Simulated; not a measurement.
**LiCl: response to strain**

Consider LiCl in the rock salt structure (space group Fm-3m, No. 225; a = 5.1504 Å). Axes: x, y, z lie along the cube axes.

Strains are applied to the cell and any free atomic positions relax; under biaxial strain the out-of-plane vector relaxes too; under stress the whole cell relaxes.

Levels (PAW): PBE (420 eV, no spin-orbit coupling); r2SCAN (500 eV, no spin-orbit coupling).

The base cell above is that of PBE; each level relaxes its own structures.

```tsv
case	shift of the gap caused by the change, PBE	shift of the gap caused by the change, r2SCAN
biaxial strain +3.88 %, plane normal [110], relaxed out of plane	-0.48 eV	-0.53 eV
isotropic strain +5.86 %	-0.85 eV	-0.94 eV
uniaxial strain ε_xx = −4.98 %	+0.25 eV	+0.24 eV
uniaxial strain ε_xx = −0.80 %	+0.04 eV	+0.04 eV
uniaxial strain ε_xx = +3.76 %	-0.25 eV	-0.28 eV
uniaxial strain ε_xx = +4.90 %	-0.32 eV	-0.36 eV
uniaxial strain ε_zz = −2.49 %	+0.12 eV	+0.14 eV
strain tensor (xx, yy, zz, yz, xz, xy) = (−1.63, +1.13, +1.26, +0.61, +1.45, −0.86) %	-0.16 eV	-0.17 eV
uniaxial stress, 2 GPa tension along x	-0.34 eV	-0.27 eV
uniaxial stress, 8 GPa compression along z	-0.03 eV	+0.04 eV
```

The two levels agree on the sign of every shift except the small one under 8 GPa compression along z.

A biaxial case was relaxed in a doubled cell and then solved in the primitive one. Stability under load was not tested beyond the relaxation.
